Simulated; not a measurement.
Worked example: self-consistent single point of Pd (P6_3/mmc, 2 atoms in the cell) in the unnamed code

Method of the run: LDA (PW92), default PAW files made with PBE (plane waves; the unnamed code).

This input was run:

Unnamed-code input:
```yaml
crystal:
  lattice:
    - [2.775319, 0.000000, 0.000000]
    - [-1.387659, 2.403497, 0.000000]
    - [0.000000, 0.000000, 4.615003]
  atoms:
    - { symbol: Pd, position: [0.666667, 0.333333, 0.750000], spin: 1.0 }
    - { symbol: Pd, position: [0.333333, 0.666667, 0.250000], spin: 1.0 }
basis:
  ecutwfc: 420.0
kpoints:
  mp_grid: { grid: [14, 14, 7] }
hamiltonian:
  xc: lda
  pseudopotentials: { kind: paw }
magnetization:
  spin_polarized: true
scf:
  occupations: { method: fermi_dirac, width: 0.1 }
output:
  forces: true
  eigenvalues: true
  stress: true
```

Log, with long lists cut:

```
WARN the atoms were moved onto the symmetric positions of the space group found under crystal.symmetry.tolerance 1.0e-5 (fractional …
WARN dft: RAYON_NUM_THREADS=1 ignored (pool sized by the plan → 1); use --threads N
Pseudopotentials: kind: paw
Pseudopotential: Pd, paw, valence charge 18
Crystal: 2 atoms, lattice volume = 30.784 Å³
Basis set: ecut = 420 eV, 591 PW (Γ)
Bands: 23, of which v1, the nominal top of the filled ones, is band 18 counted from 1 (17 counted from 0)
Symmetry: 24 space group operations
Space group: P63/mmc (ITA 194), of the structure as read, at distance tolerance 3.1e-5 Å
Magnetic group: BNS 194.263 (UNI 1493), of the structure as read, at distance tolerance 3.1e-5 Å
k-points: 96 of 1372
PAW frozen core: Pd, regenerated for the run's functional, and the local potential with it
Initial density: superposition of atomic densities (chi_scale 0.1, normalization cell)
Starting moments: Σ|m| = 2 μB on 2 of 2 sites
Initial wavefunctions: pseudopotential atomic-orbital guess
Eigensolver: davidson
Functional: x = slater, c = lda
SCF iter   1: F=—  HF=-13691.526340 eV  |F-HF|=—  |Δ(HF+E_count)|=         —  Δρ=1.12e-1 (↑1.12e-1 ↓6.44e-2)  dr2=9.28e0  dr2_m=2.93e-1  M=1.090 μB ∫|m|=1.124 μB  β_m=0.30  ethr=3.10e-3  ⟨swp⟩=5.1  Hψ=18676  notcnv=0
all-band conjugate gradients solve this SCF's bands
preconditioner: auto → Kerker (q_TF=auto, 2.800 Å⁻¹)
spin=Collinear: Kerker preconditioning applied to the charge; magnetization (m = ρ↑ − ρ↓) channel mixes plain (no charge-response kernel on spin).
SCF iter   2: F=—  HF=-13689.818755 eV  |F-HF|=—  |Δ(HF+E_count)|=    1.71e0  Δρ=6.84e-2 (↑6.84e-2 ↓3.61e-2)  dr2=2.97e0  dr2_m=1.83e-1  M=0.990 μB ∫|m|=1.031 μB  β_m=0.30  ethr=3.10e-3  ⟨swp⟩=2.2  Hψ=8906  notcnv=0  defer=20
spin-set hold released at iteration 2 (site moments show no strong build)
SCF iter   3: F=—  HF=-13689.018922 eV  |F-HF|=—  |Δ(HF+E_count)|=   8.00e-1  Δρ=2.99e-2 (↑2.22e-2 ↓2.99e-2)  dr2=1.20e-1  dr2_m=1.26e-1  M=0.881 μB ∫|m|=0.925 μB  β_m=0.30  ethr=3.10e-3  ⟨swp⟩=2.2  Hψ=7785  notcnv=0  defer=20
SCF iter   4: F=—  HF=-13689.009530 eV  |F-HF|=—  |Δ(HF+E_count)|=   9.39e-3  Δρ=2.22e-2 (↑1.71e-2 ↓2.22e-2)  dr2=2.79e-2  dr2_m=9.51e-2  M=0.842 μB ∫|m|=0.880 μB  β_m=0.65  ethr=3.32e-4  ⟨swp⟩=2.0  Hψ=6566  notcnv=0  defer=24
SCF iter   5: F=—  HF=-13689.040625 eV  |F-HF|=—  |Δ(HF+E_count)|=   3.11e-2  Δρ=8.30e-3 (↑5.46e-3 ↓8.30e-3)  dr2=3.10e-3  dr2_m=1.29e-2  M=0.598 μB ∫|m|=0.632 μB  β_m=0.82  ethr=7.75e-5  ⟨swp⟩=2.7  Hψ=8254  notcnv=0  defer=24
SCF iter   6: F=—  HF=-13689.047265 eV  |F-HF|=—  |Δ(HF+E_count)|=   6.64e-3  Δρ=3.40e-3 (↑3.40e-3 ↓3.06e-3)  dr2=7.70e-5  dr2_m=2.93e-3  M=0.400 μB ∫|m|=0.422 μB  β_m=0.91  ethr=8.62e-6  ⟨swp⟩=1.5  Hψ=5394  notcnv=0  defer=24
SCF iter   7: F=—  HF=-13689.051144 eV  |F-HF|=—  |Δ(HF+E_count)|=   3.88e-3  Δρ=9.76e-4 (↑7.44e-4 ↓9.76e-4)  dr2=9.94e-5  dr2_m=1.83e-4  M=0.119 μB ∫|m|=0.124 μB  β_m=0.96  ethr=2.14e-7  ⟨swp⟩=2.9  Hψ=8817  notcnv=0  defer=24
SCF iter   8: F=—  HF=-13689.051438 eV  |F-HF|=—  |Δ(HF+E_count)|=   2.94e-4  Δρ=2.12e-4 (↑2.12e-4 ↓2.04e-4)  dr2=1.29e-5  dr2_m=8.67e-6  M=0.026 μB ∫|m|=0.027 μB  β_m=0.98  ethr=2.14e-7  ⟨swp⟩=2.3  Hψ=7024  notcnv=0  defer=24
SCF iter   9: F=—  HF=-13689.051453 eV  |F-HF|=—  |Δ(HF+E_count)|=   1.43e-5  Δρ=3.69e-5 (↑2.69e-5 ↓3.69e-5)  dr2=7.28e-7  dr2_m=9.27e-8  M=-0.002 μB ∫|m|=0.003 μB  β_m=0.99  ethr=3.58e-8  ⟨swp⟩=2.0  Hψ=6397  notcnv=0  defer=24
SCF iter  10: F=—  HF=-13689.051453 eV  |F-HF|=—  |Δ(HF+E_count)|=   5.36e-8  Δρ=7.50e-6 (↑6.69e-6 ↓7.50e-6)  dr2=1.89e-8  dr2_m=7.97e-9  M=-0.001 μB ∫|m|=0.001 μB  β_m=0.99  ethr=2.78e-10  ⟨swp⟩=5.7  Hψ=17043  notcnv=0
SCF iter  11: F=-13689.051453 eV  HF=-13689.051453 eV  |F-HF|=2.36e-10  |Δ(HF+E_count)|=   1.10e-8  Δρ=9.98e-7 (↑8.66e-7 ↓9.98e-7)  dr2=6.92e-10  dr2_m=2.13e-11  M=-0.000 μB ∫|m|=0.000 μB  ethr=5.25e-11  ⟨swp⟩=3.1  Hψ=11055  notcnv=0
SCF 1 converged in 11 iterations: F = -13689.051453 eV  dr2 = 6.92e-10
WARN: the starting moments were not kept: the SCF closed with an absolute magnetisation of 2.2e-5 μB, where they sum to 2 μB in size (2 sites) …
SCF converged after 11 iterations
Magnetization: -0.0000 μB (18.0000 up, 18.0000 down)
Absolute magnetization: 0.0000 μB (∫|ρ↑−ρ↓|, with the PAW one-centre terms)
Spin contamination: 0.0000 ħ² per cell (⟨S²⟩ above its minimum at these occupations)
Per-site moments (μB) at R_I (Å): [(-1.0670794474640628e-5, 1.144819145227928), (-1.0670794474390965e-5, 1.144819145227928)]
Free energy (F): -13689.051453 eV
Harris-Foulkes:  -13689.051453 eV  (|F-HF|=2.36e-10)
Internal energy: -13688.905204 eV  (E = F + TS)
E sigma→0 (E₀):  -13688.978328 eV
Entropy (-TS):   -0.146249 eV (-73.124 meV/atom)
Fermi energy:    18.372400 eV
--- Per-component energies (eV) ---
  E_band       = -318.730799
  E_kinetic    = 1024.492189
  E_local      = -3624.303211  (includes V_loc(G=0)·N_el)
  E_nonlocal   = 446.042702
  E_hartree    = 1459.757169
  E_xc         = -334.207113
  E_vxc        = -421.154553  (∫ρ·V_xc dr)
  E_paw        = -7245.331464  (= ΣΔE_a)
  E_vpaw       = -663.321661  (= ΣTr[D̂ρ^β])
  E_aug_tail   = 0.000419  (compensation charges beyond the density's cutoff)
  E_ewald      = -5416.717362
  E_core_change = 1.361468  (= ΣΔE_core)
  E_smearing   = -0.146249  (= −TS)
  E_closure    = -0.000000  (closes the sum)
  Σ components = -13689.051453   (vs F -13689.051453, Δ=0.00e0)
--- Forces (eV/Å), atoms counted from 1 ---
  atom   1  Pd    -0.00000000    -0.00000000     0.00000000
  atom   2  Pd     0.00000000     0.00000000     0.00000000
  max |Σ_I F_I| component: 4.63e-18 eV/Å
--- Stress (GPa, compression-positive) ---
      -14.153661       0.000000       0.000000
       -0.000000     -14.153661       0.000000
        0.000000       0.000000     -13.921579
  P = ⅓ Tr σ = -14.0763 GPa (-140.763 kbar)
  The stress holds the Pulay correction. Without it, at fixed plane waves, as pw.x and ABINIT print it: P = -14.1041 GPa
--- Band table (eV; the first three rows and the last of 192) ---
  k-point 0 ↑: bands = ["-65.4977", "-65.4560", "-31.3931", "-31.1381", "-31.1381", "-31.0919", "-31.0919", "-31.0551", "11.4002", "13.2967", "15.5670", "15.7685", "15.7685", "16.1032", "16.1032", "16.7591", "16.7591", "18.1263", "18.1263", [...]
  k-point 1 ↑: bands = ["-65.4956", "-65.4581", "-31.3767", "-31.1358", "-31.1358", "-31.0942", "-31.0942", "-31.0721", "11.5734", "13.3228", "15.5208", "15.7275", "15.7275", "16.0492", "16.0492", "16.8890", "16.8890", "18.1038", "18.1038", [...]
  k-point 2 ↑: bands = ["-65.4899", "-65.4639", "-31.3304", "-31.1294", "-31.1294", "-31.1196", "-31.1006", "-31.1006", "12.0602", "13.3556", "15.4257", "15.6754", "15.6754", "15.9191", "15.9191", "17.0662", "17.1891", "17.1891", "18.0135", [...]
  k-point 95 ↓: bands = ["-65.4406", "-65.4398", "-31.3745", "-31.3697", "-31.3157", "-31.2971", "-31.1398", "-31.1345", "14.3422", "14.4673", "14.8963", "14.9746", "15.6481", "15.7732", "16.6173", "16.8183", "18.1389", "18.2236", "24.5574", [...]
```

The run converged in 11 iterations.

This hexagonal close-packed cell is a hypothetical phase: palladium is face-centred cubic at ambient conditions. The cell comes from a database of computed structures, without a prior relaxation at this level. Its lattice was rescaled by up to half a per cent. The starting moments vanished: the run ended non-magnetic. The program warned that a starting moment was not kept. With a pressure of about -14 GPa the cell is away from its equilibrium volume at this level. The unnamed code's pressure includes its estimate of the finite-basis (Pulay) stress.
